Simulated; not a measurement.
Consider GaP in the zinc blende structure (space group F-43m, No. 216; a = 5.4385 Å).

Structures relaxed with PBEsol, no spin-orbit coupling.

Base:

Simulated powder pattern, Cu Kα, λ = 1.54184 Å (kinematic, ideal powder, no thermal factors, no anomalous dispersion; the 10 strongest lines at most, above 2 %, up to 2θ = 90°):

```tsv
2θ (°)	I/Imax (%)	hkl
28.43	100	(111)
32.94	14	(200)
47.27	61	(220)
56.09	42	(311)
58.82	3.8	(222)
69.08	9.4	(400)
76.32	16	(331)
78.68	4.4	(420)
87.97	20	(422)
```

It is then changed as follows: Ge replaces 33.3 % of the Ga, ordered in a cell of 6 atoms (starting symmetry Imm2) and fully relaxed.

Starting cell:

```
CELL_PARAMETERS angstrom
      0.00000    -2.74747    -2.74747
     -5.49494     0.00000     0.00000
      2.74747     5.49494    -2.74747
ATOMIC_POSITIONS crystal
  P  0.50000 0.25000 0.00000
  P  0.83333 0.58333 0.66667
  P  0.16667 0.91667 0.33333
  Ga 0.00000 0.00000 0.00000
  Ga 0.33333 0.33333 0.66667
  Ge 0.66667 0.66667 0.33333
```

### Question
Predict the new powder pattern.

### Answer

Simulated powder pattern, Cu Kα, λ = 1.54184 Å (kinematic, ideal powder, no thermal factors, no anomalous dispersion; the 10 strongest lines at most, above 2 %, up to 2θ = 90°):

```json
[
 {"2θ (°)": "27.54", "d (Å)": "3.239", "I/Imax (%)": "90", "hkl": "(101)"},
 {"2θ (°)": "29.66", "d (Å)": "3.012", "I/Imax (%)": "100", "hkl": "(031)"},
 {"2θ (°)": "31.64", "d (Å)": "2.827", "I/Imax (%)": "21", "hkl": "(130)"},
 {"2θ (°)": "42.44", "d (Å)": "2.130", "I/Imax (%)": "27", "hkl": "(200)"},
 {"2θ (°)": "48.14", "d (Å)": "1.890", "I/Imax (%)": "19", "hkl": "(060)"},
 {"2θ (°)": "48.70", "d (Å)": "1.870", "I/Imax (%)": "69", "hkl": "(132)"},
 {"2θ (°)": "52.63", "d (Å)": "1.739", "I/Imax (%)": "38", "hkl": "(231)"},
 {"2θ (°)": "56.36", "d (Å)": "1.632", "I/Imax (%)": "23", "hkl": "(161)"},
 {"2θ (°)": "59.73", "d (Å)": "1.548", "I/Imax (%)": "16", "hkl": "(103)"},
 {"2θ (°)": "82.19", "d (Å)": "1.173", "I/Imax (%)": "14", "hkl": "(332)"}
]
```

The indices refer to each structure's own conventional cell; one index is shown for lines that coincide. The space group is now Imm2 (No. 44).

These are small ordered cells, not random alloys; other orderings at the same x differ. No phonon test of stability was made. All final runs are without spin polarisation. An odd electron count without spin: Ga2GeP3. On relaxation the Ge-substituted cell changed shape strongly (conventional a from 3.89 to 4.26 Å, c from 5.49 to 4.99 Å). Each atom keeps its four neighbours, so it is a strongly distorted zinc blende network.
